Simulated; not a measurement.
SnO2: strain tensor (xx, yy, zz, yz, xz, xy) = (+1.28, −0.57, −0.89, +1.22, −0.73, +0.69) %

Take SnO2 in the rutile structure (space group P4_2/mnm, No. 136; a = 4.828 Å, c = 3.238 Å) as the base. Axes: x, y, z lie along a, b, c of the conventional cell.

The change: strain tensor (xx, yy, zz, yz, xz, xy) = (+1.28, −0.57, −0.89, +1.22, −0.73, +0.69) %; the atoms relax in the strained cell.

Computed with Kohn–Sham DFT with the PBE functional, run with PAW and 420 eV plane waves, without spin-orbit coupling. k-mesh 7×7×10 (Γ-centred); smearing 0.05 eV (Fermi–Dirac).

* **Volume per atom**: 12.55 Å³ (base 12.58 Å³)
* **Space group**: P-1 (No. 2) (base P4_2/mnm (No. 136))
* **Shortest interatomic distance**: 2.060 Å (base 2.089 Å)
* **Energy relative to the base (free energy F)**: +5.4 meV/atom
* **Pressure (mean of the normal stresses, compression positive)**: 0.86 GPa (base 0.00 GPa)
* **Band gap**: 0.75 eV (an upper bound: an edge found on the path is not a true extremum; the base alone) (base 0.68 eV)
* **Largest internal atomic displacement**: 0.027 Å
* **Stress (xx, yy, zz, yz, xz, xy; compression positive)**: (-0.61, 0.65, 2.54, -2.04, 1.24, -2.48) GPa

Final structure:

```
CELL_PARAMETERS angstrom
      4.88934     0.03331    -0.03524
      0.03331     4.80003     0.05890
     -0.02364     0.03951     3.20933
ATOMIC_POSITIONS crystal
  Sn 0.00000 0.00000 0.00000
  Sn 0.50000 0.50000 0.50000
  O  0.30923 0.30317 0.00147
  O  0.80946 0.19670 0.49492
  O  0.19054 0.80330 0.50508
  O  0.69077 0.69683 0.99853
```

Gaps are Kohn–Sham eigenvalue differences; semilocal functionals usually give less than the measured gap. Whether these cells are dynamically stable was not tested.
